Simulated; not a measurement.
An input (PBE-D3(BJ)/PAW, without spin-orbit coupling, earlier PAW set):

Input:
```yaml
crystal:
  lattice:
    - [1.5788016923, 0.911521582, 6.0416706704]
    - [-1.5788016923, 0.911521582, 6.0416706704]
    - [0, -1.8230431641, 6.0416706704]
  atoms:
    - { symbol: S, position: [0.3330229275, 0.3330229275, 0.3330229275] }
    - { symbol: W, position: [0.7531567291, 0.7531567291, 0.7531567291] }
    - { symbol: S, position: [0.5065538801, 0.5065538801, 0.5065538801] }
basis: { ecutwfc: 420, ecutrho_ratio: 4, xc_grid: 2, fft_grid_basis: typed }
kpoints: { mp_grid: { grid: [12, 12, 12] } }
hamiltonian:
  xc: pbe
  dispersion: d3bj
  pseudopotentials: { paw: { folder: ./paw }, kind: paw }
scf: { occupations: { method: fermi_dirac, width: 0.05 }, convergence: { dr2_threshold: 0.0000000003 } }
output: { forces: true, stress: true }
checkpoint: { write: state.ck, write_every: 1000 }
```

Q: Which symmetry and how many k-points will the program report, and about how many plane waves at Γ?

A: Space group R3m (ITA 160) with 6 operations, k-points 189 of 1728, and 999 plane waves at Γ.

Whether these cells are dynamically stable was not tested. The cell was made from WS2 in the 2H-MoS2 type structure (space group P6_3/mmc, No. 194; layered, stacked along the Cartesian z axis) by this change: the layers are restacked (one layer a cell, next layer shifted by a/√3 one way, start R3m; a/√3 is a third of the long diagonal of a hexagonal layer's cell, and shifts in brackets are in units of the in-plane vectors) and relaxed.
